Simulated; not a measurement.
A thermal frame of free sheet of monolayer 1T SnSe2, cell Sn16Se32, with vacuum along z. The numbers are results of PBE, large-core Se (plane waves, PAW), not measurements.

```
Item                                              Result
-----------------  -------------------------------------
plane-wave cutoff                                 420 eV
k-points                                          Γ only
spin               not polarised; no spin-orbit coupling
```

A check of the k-sampling: on the last frame of the same run a denser mesh moved the PBE, large-core Se forces by 0.040 eV/Å rms and the free energy by -33 meV/atom.

```xyz
48
Lattice="15.4740 0.0000 0.0000 -7.7370 13.4009 0.0000 0.0000 0.0000 16.1901" Properties=species:S:1:pos:R:3:forces:R:3 pbc="T T T"
Se   -0.0565    2.2968    9.3980   0.252  -0.075   0.096
Se    2.0048    0.9920    6.4504  -0.480   0.800  -0.406
Sn   -0.1081    0.0292    7.9842   0.520  -1.136   0.002
Se   -1.8627    5.3521    9.1383  -0.315   0.413   0.396
Se   -0.1127    4.4174    6.1042   0.833   0.090  -0.501
Sn   -1.9105    3.2356    7.5822  -0.544  -0.447  -0.044
Se   -3.9478    8.5244    9.7189   0.075   0.540  -1.262
Se   -2.0665    7.8836    6.1812  -0.002   0.272  -0.168
Sn   -3.8002    6.5419    7.7625  -0.256  -0.451   0.066
Se   -6.0609   12.1333    9.5033   0.306  -0.228   0.072
Se   -4.0372   11.0762    6.3265   0.035  -0.842   0.258
Sn   -5.7642    9.6665    7.8316  -0.979   0.778   0.418
Se    4.0991    2.0266    9.4796  -1.379  -0.126   1.134
Se    5.7098    0.7146    6.4382  -0.001   0.234  -0.615
Sn    3.6627   -0.2131    7.9875   0.666  -0.394   0.534
Se    1.7867    5.4769    9.5362  -0.171  -0.060   0.167
Se    3.9529    4.5261    6.3733  -0.438  -0.439   0.126
Sn    2.1579    3.4275    8.0126  -0.811  -1.406  -0.488
Se   -0.0111    8.4723    9.5528   0.002   0.473  -1.272
Se    2.2401    7.6241    6.2324  -0.588  -0.032   0.114
Sn   -0.0049    6.7050    7.4215   0.006  -0.350   0.708
Se   -1.9967   12.0459    9.5332  -0.324   0.079   0.429
Se   -0.1809   11.0859    6.3330   0.265  -0.882   0.135
Sn   -2.0298    9.8834    8.0894   0.224  -0.095  -0.012
Se    7.7757    1.9267    9.4521   0.152   0.799   0.408
Se    9.6680    0.7372    6.3725   0.710   0.606  -0.400
Sn    7.7887   -0.1709    7.9253  -0.635  -0.366   0.015
Se    5.7022    5.0883    9.6948   0.581   0.533   0.317
Se    7.4705    4.0944    6.3749   1.033   0.620  -0.380
Sn    5.7788    3.0003    7.9136   0.649  -0.089  -0.322
Se    3.8165    8.7553    9.6625  -0.001  -0.331  -0.350
Se    5.8014    7.5475    6.3993   0.123  -0.295   0.731
Sn    3.8873    6.4091    8.3054   0.458   1.061  -0.536
Se    1.7543   12.1262    9.5604   0.417  -0.661   0.250
Se    3.8238   10.9258    6.5578   0.387   0.428  -1.139
Sn    1.8752    9.8003    7.7284  -0.726   0.154   1.208
Se   11.6417    2.1002    9.4264   0.338   0.024  -0.227
Se   13.7092    0.8798    6.2230  -0.722   0.273   0.033
Sn   11.5866   -0.2794    8.1561  -0.397   0.103  -0.172
Se    9.8153    5.3120    9.3883  -0.140  -0.246   0.617
Se   11.4655    4.2608    5.9433   0.137  -0.012   0.838
Sn    9.7543    3.1808    7.8042  -0.359  -0.762  -0.465
Se    7.7147    8.7121    9.5659   0.413  -0.279   0.046
Se    9.4722    7.3861    6.4477   0.529   0.464  -0.790
Sn    7.6856    6.3185    8.1387  -0.786   0.303  -0.160
Se    5.6998   11.8727    9.5959   0.242   0.910   0.309
Se    7.4306   11.0094    6.2779   0.582  -0.159   0.665
Sn    5.7934    9.7095    8.0070   0.122   0.206  -0.381
```

Task: At which temperature was this frame sampled?
(A) 940 K
(B) 550 K
(C) 320 K
(D) 1590 K

Result: B, 550 K. The rms force component is 0.53 eV/Å.
